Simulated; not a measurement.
Convergence study of the k-point mesh at a smearing width of 0.02 eV for ZrC (I4mm, 2 atoms in the cell)

```xyz
2
Lattice="0.0000 2.3571 2.3571 2.3571 0.0000 2.3571 2.3571 2.3571 0.0000" Properties=species:S:1:pos:R:3 pbc="T T T"
Zr     0.0000     0.0000     0.0500
C      2.3571     2.3571     2.3571
```

Level of theory: PBE (plane waves, PAW).

Base settings: basis.ecutwfc = 420 eV; kpoints.mp_grid.grid = 12 12 12; hamiltonian.xc = pbe; hamiltonian.pseudopotentials = {kind: paw} (the program's default PAW files); scf.occupations.method = fermi_dirac; scf.occupations.width = 0.1 eV.

In this ladder: scf.occupations.width = 0.02 eV.

Only quantities that move along the ladder and can be compared are tabulated.

The count of work is k-points × plane waves × bands × iterations; it is no time. 

The starting cell has typed, rounded lattice constants, without a prior relaxation at this level. Its lattice was rescaled by up to half a per cent. One atom was moved a little off its site on purpose. The program's pressure includes its estimate of the finite-basis (Pulay) stress.

```csv
kpoints.mp_grid.grid,free energy less the last step's (meV/atom),pressure (GPa),largest difference of a force vector from the last step's (eV/Å),count of work / last
4 4 4,23.70,-1.41,0.121,0.0079
5 5 5,18.81,-0.36,0.225,0.011
6 6 6,3.93,-0.55,0.034,0.018
7 7 7,2.42,-0.66,0.021,0.024
9 9 9,1.45,-0.62,0.007,0.046
11 11 11,0.98,-0.52,0.018,0.077
13 13 13,-0.02,-0.54,0.000,0.12
16 16 16,0.24,-0.59,0.006,0.21
19 19 19,0.04,-0.56,0.003,0.34
23 23 23,-0.09,-0.57,0.002,0.57
28 28 28,0.00,-0.57,0.000,1.0
```

Coarsest kpoints.mp_grid.grid that holds the free energy within 2 meV/atom of the last step, with all finer ones: 9 9 9, at 0.046 of the last step's count of work; the step before is off by 2.4 meV/atom.

Coarsest kpoints.mp_grid.grid that holds the pressure within 0.5 GPa of the last step, with all finer ones: 5 5 5, at 0.011 of the last step's count of work; the step before is off by 0.84 GPa.

Coarsest kpoints.mp_grid.grid that holds the forces within 0.01 eV/Å of the last step, with all finer ones: 13 13 13, at 0.12 of the last step's count of work; the step before is off by 0.018 eV/Å.

Keys are those of the program.
